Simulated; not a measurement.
## A computed series for HgS: response to strain

Start from HgS (space group P3_221, No. 154; a = 4.139 Å, c = 9.408 Å; made of chains). Axes: x lies along a and z along c of the hexagonal cell.

Strains are applied to the cell and any free atomic positions relax; under biaxial strain the out-of-plane vector relaxes too.

Levels (PAW): PBEsol (420 eV, spin-orbit coupling left out); r2SCAN (500 eV, no SOC); HSE06 (420 eV, scalar-relativistic without spin-orbit coupling).

Band gaps by level, all at the geometries relaxed with PBEsol:

| case | PBEsol | r2SCAN | HSE06 |
|---|---|---|---|
| base | 1.23 eV | 1.57 eV | 2.10 eV |
| biaxial strain −1.73 %, plane normal [001], relaxed out of plane | 1.10 eV | … | … |
| tensor shear ε_xz = −3.52 % | 1.16 eV | 1.49 eV | 2.03 eV |

**Question.** Some entries are withheld; estimate them.

**Answer.** 
- biaxial strain −1.73 %, plane normal [001], relaxed out of plane, r2SCAN: 1.44 eV
- biaxial strain −1.73 %, plane normal [001], relaxed out of plane, HSE06: 1.97 eV

Single points use the geometry relaxed with PBEsol. HSE06 gaps are upper bounds (no full band path). Spin-orbit coupling, missing from the scalar runs, can matter with Hg. No phonon test of stability was made. No dispersion term is included in the PBEsol runs.
